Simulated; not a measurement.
Consider a (111) superlattice of 4 double layers of GaSb and 5 of InP (both in the zinc blende type), in-plane lattice that of InP; the cell holds Ga4Sb4In5P5.

These are PBE (plane waves to 420 eV, PAW) values and carry that method's errors. Spin–orbit coupling is left out; with elements this heavy it can move edges by tenths of an eV. Its k-point mesh 9×9×1, Fermi–Dirac width 0.01 eV. PBE leaves bulk GaSb strained to this lattice without a gap, so the superlattice's gap is far from a measured one. Slopes are taken along the normal, pointing from Ga to Sb (In to P) in the bonds parallel to it.

Q: Predict its period and gap.

A: 
```
Quantity                                                                                Result
-----------------------------------------------------------------------  ---------------------
period                                                                                 31.93 Å
in-plane lattice vector                                                                4.214 Å
strain of bulk GaSb held on this lattice, in plane and along the normal  -4.09 %, then +1.91 %
PBE gap of the superlattice over the mesh and listed points off it                     0.08 eV
slope of the mean potential energy in GaSb                                      -0.8 MV/cm × e
slope of the mean potential energy in InP                                       +1.1 MV/cm × e
```
